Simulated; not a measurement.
Here is the system:

Host crystal: beta Si3N4, with a band gap (PBE, scalar-relativistic without spin-orbit coupling).

End structure of CH3 on the 1x1 (0001) surface of beta Si3N4 (cut with top plane 4 N + 3 Si), one in a 1x1 cell, started at the site 'hollow N-N-Si-Si':

```
CELL_PARAMETERS angstrom
      7.66371     0.00000     0.00000
     -3.83185     6.63697     0.00000
      0.00000     0.00000    26.50000
ATOMIC_POSITIONS crystal
  N  0.03868 0.70620 0.35993
  N  0.29380 0.33248 0.35993
  N  0.66752 0.96132 0.35993
  N  0.66667 0.33333 0.35223
  Si 0.41253 0.21195 0.37053
  Si 0.79942 0.58747 0.37053
  Si 0.78805 0.20058 0.37053
  N  0.33333 0.66667 0.41484
  N  0.34317 0.03739 0.41778
  N  0.69422 0.65683 0.41778
  N  0.96261 0.30578 0.41778
  Si 0.17978 0.77408 0.41319
  Si 0.22592 0.40570 0.41319
  Si 0.59430 0.82022 0.41319
  N  0.03810 0.70867 0.47110
  N  0.29133 0.32943 0.47110
  N  0.67057 0.96190 0.47110
  N  0.66667 0.33333 0.47170
  Si 0.40377 0.17997 0.47411
  Si 0.77620 0.59623 0.47411
  Si 0.82003 0.22380 0.47411
  N  0.33052 0.66518 0.52813
  N  0.33030 0.03765 0.52829
  N  0.70560 0.66911 0.52829
  N  0.96150 0.29198 0.52866
  Si 0.17665 0.77610 0.52806
  Si 0.22300 0.40328 0.52577
  Si 0.59314 0.81868 0.52553
  N  0.03640 0.70308 0.58452
  N  0.30375 0.34012 0.58175
  N  0.65353 0.96317 0.58142
  N  0.66754 0.33332 0.58516
  Si 0.40640 0.17824 0.58553
  Si 0.77367 0.59613 0.58632
  Si 0.82089 0.22467 0.58650
  N  0.32904 0.66642 0.64668
  N  0.32763 0.03802 0.63814
  N  0.69248 0.66223 0.63795
  N  0.96228 0.28690 0.63920
  Si 0.17310 0.78513 0.64313
  Si 0.20311 0.41602 0.62937
  Si 0.57470 0.78387 0.62779
  C  0.02927 0.71035 0.70315
  H  0.14222 0.74611 0.73298
  H  0.95224 0.79585 0.70978
  H  0.91874 0.54902 0.70450
```

Model: 46-atom slab, 7.8 Å thick at the start under the adsorbate (thin: gaps and levels are the slab's own), 3x3x1 mesh, Fermi-Dirac 0.01 eV, dipole correction, 21 atoms held, the rest relaxed; no symmetry held; spin-polarised, ending with about 0.8 μB a cell, a value that depends on the mesh; orders that need a larger cell were not tried, no spin-orbit, no U, no dispersion correction. The slab shows no gap over 0.04 eV on its mesh. At the end it is bonded to Si. In PBE it is, or lies within 0.03 eV of, the lowest of the starts that converged.

A negative adsorption energy means that the adsorbate is more stable on the surface than in its reference.

Task: What change of the step from the bottom to the top vacuum level, against the clean slab does the program with PBE give?

Result: -0.016 eV

Task: Estimate the work function of the top face that PBE returns for this input.

Result: 5.93 eV

Task: What is the computed adsorption energy against CH4(g) − ½ H2(g) (PBE)?

Result: 0.13 eV
